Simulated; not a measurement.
Start of a relaxation of Ir-slab on La2O3(0001)-slab (a run towards one local minimum of the spacing) (layers strained to one cell):

```yaml
crystal:
  lattice:
    - [7.70089, 0.00000, 0.00000]
    - [-3.85045, 6.66917, 0.00000]
    - [0.00000, 0.00000, 37.57500]
  atoms:
    - { symbol: O, position: [0.16667, 0.33333, 0.23952] }
    - { symbol: O, position: [0.16667, 0.83333, 0.23952] }
    - { symbol: O, position: [0.66667, 0.33333, 0.23952] }
    - { symbol: O, position: [0.66667, 0.83333, 0.23952] }
    - { symbol: La, position: [0.33333, 0.16667, 0.25744] }
    - { symbol: La, position: [0.33333, 0.66667, 0.25744] }
    - { symbol: La, position: [0.83333, 0.16667, 0.25744] }
    - { symbol: La, position: [0.83333, 0.66667, 0.25744] }
    - { symbol: O, position: [0.00000, 0.00000, 0.29734] }
    - { symbol: O, position: [0.00000, 0.50000, 0.29734] }
    - { symbol: O, position: [0.50000, 0.00000, 0.29734] }
    - { symbol: O, position: [0.50000, 0.50000, 0.29734] }
    - { symbol: La, position: [0.16667, 0.33333, 0.33725] }
    - { symbol: La, position: [0.16667, 0.83333, 0.33725] }
    - { symbol: La, position: [0.66667, 0.33333, 0.33725] }
    - { symbol: La, position: [0.66667, 0.83333, 0.33725] }
    - { symbol: O, position: [0.33333, 0.16667, 0.35516] }
    - { symbol: O, position: [0.33333, 0.66667, 0.35516] }
    - { symbol: O, position: [0.83333, 0.16667, 0.35516] }
    - { symbol: O, position: [0.83333, 0.66667, 0.35516] }
    - { symbol: O, position: [0.16667, 0.33333, 0.40240] }
    - { symbol: O, position: [0.16667, 0.83333, 0.40240] }
    - { symbol: O, position: [0.66667, 0.33333, 0.40240] }
    - { symbol: O, position: [0.66667, 0.83333, 0.40240] }
    - { symbol: La, position: [0.33333, 0.16667, 0.42031] }
    - { symbol: La, position: [0.33333, 0.66667, 0.42031] }
    - { symbol: La, position: [0.83333, 0.16667, 0.42031] }
    - { symbol: La, position: [0.83333, 0.66667, 0.42031] }
    - { symbol: O, position: [0.00000, 0.00000, 0.46022] }
    - { symbol: O, position: [0.00000, 0.50000, 0.46022] }
    - { symbol: O, position: [0.50000, 0.00000, 0.46022] }
    - { symbol: O, position: [0.50000, 0.50000, 0.46022] }
    - { symbol: La, position: [0.16667, 0.33333, 0.50012] }
    - { symbol: La, position: [0.16667, 0.83333, 0.50012] }
    - { symbol: La, position: [0.66667, 0.33333, 0.50012] }
    - { symbol: La, position: [0.66667, 0.83333, 0.50012] }
    - { symbol: O, position: [0.33333, 0.16667, 0.51804] }
    - { symbol: O, position: [0.33333, 0.66667, 0.51804] }
    - { symbol: O, position: [0.83333, 0.16667, 0.51804] }
    - { symbol: O, position: [0.83333, 0.66667, 0.51804] }
    - { symbol: Ir, position: [0.00000, 0.00000, 0.58347] }
    - { symbol: Ir, position: [0.00000, 0.33333, 0.58347] }
    - { symbol: Ir, position: [0.00000, 0.66667, 0.58347] }
    - { symbol: Ir, position: [0.33333, 0.00000, 0.58347] }
    - { symbol: Ir, position: [0.33333, 0.33333, 0.58347] }
    - { symbol: Ir, position: [0.33333, 0.66667, 0.58347] }
    - { symbol: Ir, position: [0.66667, 0.00000, 0.58347] }
    - { symbol: Ir, position: [0.66667, 0.33333, 0.58347] }
    - { symbol: Ir, position: [0.66667, 0.66667, 0.58347] }
    - { symbol: Ir, position: [0.11111, 0.22222, 0.64248] }
    - { symbol: Ir, position: [0.11111, 0.55556, 0.64248] }
    - { symbol: Ir, position: [0.11111, 0.88889, 0.64248] }
    - { symbol: Ir, position: [0.44444, 0.22222, 0.64248] }
    - { symbol: Ir, position: [0.44444, 0.55556, 0.64248] }
    - { symbol: Ir, position: [0.44444, 0.88889, 0.64248] }
    - { symbol: Ir, position: [0.77778, 0.22222, 0.64248] }
    - { symbol: Ir, position: [0.77778, 0.55556, 0.64248] }
    - { symbol: Ir, position: [0.77778, 0.88889, 0.64248] }
    - { symbol: Ir, position: [0.22222, 0.11111, 0.70148] }
    - { symbol: Ir, position: [0.22222, 0.44444, 0.70148] }
    - { symbol: Ir, position: [0.22222, 0.77778, 0.70148] }
    - { symbol: Ir, position: [0.55556, 0.11111, 0.70148] }
    - { symbol: Ir, position: [0.55555, 0.44444, 0.70148] }
    - { symbol: Ir, position: [0.55556, 0.77778, 0.70148] }
    - { symbol: Ir, position: [0.88889, 0.11111, 0.70148] }
    - { symbol: Ir, position: [0.88889, 0.44444, 0.70148] }
    - { symbol: Ir, position: [0.88889, 0.77778, 0.70148] }
    - { symbol: Ir, position: [0.00000, 0.00000, 0.76048] }
    - { symbol: Ir, position: [0.00000, 0.33333, 0.76048] }
    - { symbol: Ir, position: [0.00000, 0.66667, 0.76048] }
    - { symbol: Ir, position: [0.33333, 0.00000, 0.76048] }
    - { symbol: Ir, position: [0.33333, 0.33333, 0.76048] }
    - { symbol: Ir, position: [0.33333, 0.66667, 0.76048] }
    - { symbol: Ir, position: [0.66667, 0.00000, 0.76048] }
    - { symbol: Ir, position: [0.66667, 0.33333, 0.76048] }
    - { symbol: Ir, position: [0.66667, 0.66667, 0.76048] }
```

Level of theory: PBE+D3(BJ) (plane waves to 420 eV, PAW). No spin–orbit coupling. Its k-point mesh 5×5×1, Fermi–Dirac width 0.05 eV. A dipole correction is on.

Held fixed: the whole cell; x and y of atoms 59, 60, 61, 62, 63, 64, 65, 66, 67, 68, 69, 70, 71, 72, 73, 74, 75, 76 are held; free forces relaxed under 0.02 eV/Å.

Q: What does it relax into, and how much energy is released?

A: The energy falls by 1.302 eV, and the end has space group P3m1, which the start had and the run cannot lower; the largest move of an atom within the cell is 0.383 Å (Ir46).

```yaml
crystal:
  lattice:
    - [7.70089, 0.00000, 0.00000]
    - [-3.85045, 6.66917, 0.00000]
    - [0.00000, 0.00000, 37.57500]
  atoms:
    - { symbol: O, position: [0.16689, 0.33377, 0.23257] }
    - { symbol: O, position: [0.16689, 0.83311, 0.23257] }
    - { symbol: O, position: [0.66667, 0.33333, 0.23163] }
    - { symbol: O, position: [0.66623, 0.83311, 0.23257] }
    - { symbol: La, position: [0.33454, 0.16727, 0.25004] }
    - { symbol: La, position: [0.33333, 0.66667, 0.25045] }
    - { symbol: La, position: [0.83273, 0.16727, 0.25004] }
    - { symbol: La, position: [0.83273, 0.66546, 0.25004] }
    - { symbol: O, position: [0.00000, 0.00000, 0.29210] }
    - { symbol: O, position: [0.99665, 0.49833, 0.29137] }
    - { symbol: O, position: [0.50167, 0.00335, 0.29137] }
    - { symbol: O, position: [0.50167, 0.49833, 0.29137] }
    - { symbol: La, position: [0.16592, 0.33184, 0.33241] }
    - { symbol: La, position: [0.16592, 0.83408, 0.33241] }
    - { symbol: La, position: [0.66667, 0.33333, 0.33262] }
    - { symbol: La, position: [0.66816, 0.83408, 0.33241] }
    - { symbol: O, position: [0.33481, 0.16741, 0.35122] }
    - { symbol: O, position: [0.33333, 0.66667, 0.35003] }
    - { symbol: O, position: [0.83259, 0.16741, 0.35122] }
    - { symbol: O, position: [0.83259, 0.66519, 0.35122] }
    - { symbol: O, position: [0.16497, 0.32995, 0.39798] }
    - { symbol: O, position: [0.16497, 0.83503, 0.39798] }
    - { symbol: O, position: [0.66667, 0.33333, 0.40021] }
    - { symbol: O, position: [0.67005, 0.83503, 0.39798] }
    - { symbol: La, position: [0.33171, 0.16585, 0.41719] }
    - { symbol: La, position: [0.33333, 0.66667, 0.41623] }
    - { symbol: La, position: [0.83415, 0.16585, 0.41719] }
    - { symbol: La, position: [0.83415, 0.66829, 0.41719] }
    - { symbol: O, position: [0.00000, 0.00000, 0.45674] }
    - { symbol: O, position: [0.02037, 0.51019, 0.45778] }
    - { symbol: O, position: [0.48981, 0.97963, 0.45778] }
    - { symbol: O, position: [0.48981, 0.51019, 0.45778] }
    - { symbol: La, position: [0.16559, 0.33117, 0.49760] }
    - { symbol: La, position: [0.16559, 0.83441, 0.49760] }
    - { symbol: La, position: [0.66667, 0.33333, 0.50125] }
    - { symbol: La, position: [0.66883, 0.83441, 0.49760] }
    - { symbol: O, position: [0.33140, 0.16570, 0.51089] }
    - { symbol: O, position: [0.33333, 0.66667, 0.52065] }
    - { symbol: O, position: [0.83430, 0.16570, 0.51089] }
    - { symbol: O, position: [0.83430, 0.66860, 0.51089] }
    - { symbol: Ir, position: [0.00000, 0.00000, 0.58640] }
    - { symbol: Ir, position: [0.00010, 0.33332, 0.58701] }
    - { symbol: Ir, position: [0.00010, 0.66678, 0.58701] }
    - { symbol: Ir, position: [0.33322, 0.99990, 0.58701] }
    - { symbol: Ir, position: [0.33322, 0.33332, 0.58701] }
    - { symbol: Ir, position: [0.33333, 0.66667, 0.57328] }
    - { symbol: Ir, position: [0.66668, 0.99990, 0.58701] }
    - { symbol: Ir, position: [0.66667, 0.33333, 0.58827] }
    - { symbol: Ir, position: [0.66668, 0.66678, 0.58701] }
    - { symbol: Ir, position: [0.11119, 0.22239, 0.64680] }
    - { symbol: Ir, position: [0.11243, 0.55621, 0.64637] }
    - { symbol: Ir, position: [0.11119, 0.88881, 0.64680] }
    - { symbol: Ir, position: [0.44438, 0.22219, 0.64775] }
    - { symbol: Ir, position: [0.44379, 0.55621, 0.64637] }
    - { symbol: Ir, position: [0.44379, 0.88757, 0.64637] }
    - { symbol: Ir, position: [0.77781, 0.22219, 0.64775] }
    - { symbol: Ir, position: [0.77781, 0.55562, 0.64775] }
    - { symbol: Ir, position: [0.77761, 0.88881, 0.64680] }
    - { symbol: Ir, position: [0.22222, 0.11111, 0.70788] }
    - { symbol: Ir, position: [0.22222, 0.44444, 0.70709] }
    - { symbol: Ir, position: [0.22222, 0.77778, 0.70709] }
    - { symbol: Ir, position: [0.55556, 0.11111, 0.70790] }
    - { symbol: Ir, position: [0.55556, 0.44444, 0.70790] }
    - { symbol: Ir, position: [0.55556, 0.77778, 0.70709] }
    - { symbol: Ir, position: [0.88889, 0.11111, 0.70788] }
    - { symbol: Ir, position: [0.88889, 0.44444, 0.70790] }
    - { symbol: Ir, position: [0.88889, 0.77778, 0.70788] }
    - { symbol: Ir, position: [0.00000, 0.00000, 0.76809] }
    - { symbol: Ir, position: [0.00000, 0.33333, 0.76815] }
    - { symbol: Ir, position: [0.00000, 0.66667, 0.76815] }
    - { symbol: Ir, position: [0.33333, 0.00000, 0.76815] }
    - { symbol: Ir, position: [0.33333, 0.33333, 0.76815] }
    - { symbol: Ir, position: [0.33333, 0.66667, 0.76725] }
    - { symbol: Ir, position: [0.66667, 0.00000, 0.76815] }
    - { symbol: Ir, position: [0.66667, 0.33333, 0.76762] }
    - { symbol: Ir, position: [0.66667, 0.66667, 0.76815] }
```
